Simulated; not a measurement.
Base system: CsSnBr$_{3}$ in the cubic perovskite structure (space group Pm-3m, No. 221).

```
CELL_PARAMETERS angstrom
      5.89624     0.00000     0.00000
      0.00000     5.89624     0.00000
      0.00000     0.00000     5.89624
ATOMIC_POSITIONS crystal
  Cs 0.00000 0.00000 0.00000
  Sn 0.50000 0.50000 0.50000
  Br 0.00000 0.50000 0.50000
  Br 0.50000 0.50000 0.00000
  Br 0.50000 0.00000 0.50000
```

Cartesian axes are those of the cell as printed.

Levels (PAW, earlier PAW set): PBE (420 eV, without spin-orbit coupling); HSE06 (420 eV, without spin-orbit coupling).

Its gap is 0.65 eV with PBE and 1.10 eV with HSE06.

One thing is altered: strain tensor (xx, yy, zz, yz, xz, xy) = (−0.57, +0.41, −0.39, −2.08, −0.83, +0.48) %, atoms relaxed at fixed cell.

With PBE the gap becomes 0.55 eV.

Problem. If the HSE06 correction stayed the same, what would the HSE06 gap be, and what does the HSE06 run give?

Solution. A rigid correction of +0.45 eV gives 1.00 eV. The HSE06 run gives 0.99 eV, so the two effects roughly add.

Single points use the geometry relaxed with PBE. The hybrid gap comes from the SCF mesh plus the semilocal run's edge points and a few special points and is an upper bound. Whether these cells are dynamically stable was not tested. Many cubic perovskites are stable only at high temperature; tilts and polar distortions were not tested.
